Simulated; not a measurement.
## By hand: formation energy of MgO (I4/mmm) from the elements

We look at the formation energy of MgO (I4/mmm) from the elements. Reaction: Mg (hcp) + 1/2 O2 (gas) → MgO (I4/mmm). The sign is products less reactants. The value is per atom of the solid.

MgO (I4/mmm), 4 atoms in the cell, strained: lattice held at the given values; this is a structure built by hand that this text hasn't matched to a measured one. Conventional cell: a = 2.6835 Å, b = 2.6835 Å, c = 4.4914 Å, α = 90.00°, β = 90.00°, γ = 90.00°.

Setting: static, neutral cells (PAW) whose structures rest at the PBE level. The program runs with its default PAW set. Other levels take these structures. The lattices are those relaxed with PBE or held as stated, so at other levels the solids can be strained, which adds to the spread. A dispersion term (D3(BJ), or D4 for r2SCAN) was computed beside these levels and is taken off wherever the name lacks it.

Total energies of the cells in eV, at zero smearing width. They compare only within one column; the weights balance every element.

| cell | atoms | weight | r2SCAN | RPBE |
|---|---|---|---|---|
| MgO (I4/mmm) | 4 | +1 | -4995.52080 | -4995.56565 |
| Mg (hcp) | 2 | −1 | -3852.81142 | -3853.23886 |
| O2 (gas) | 2 | −1 | -1131.96020 | -1133.88935 |

r2SCAN: (-4995.52080) − (-3852.81142) − (-1131.96020) = -10.749 eV; dividing by 4 atoms gives -2.69 eV/atom.

RPBE: (-4995.56565) − (-3853.23886) − (-1133.88935) = -8.437 eV; dividing by 4 atoms gives -2.11 eV/atom.

What follows from the r2SCAN value: A formula unit of MgO has 2 atoms, so it forms with -2.6873 × 2 = -5.375 eV, or -518.6 kJ/mol at 96.485 kJ/mol per eV.
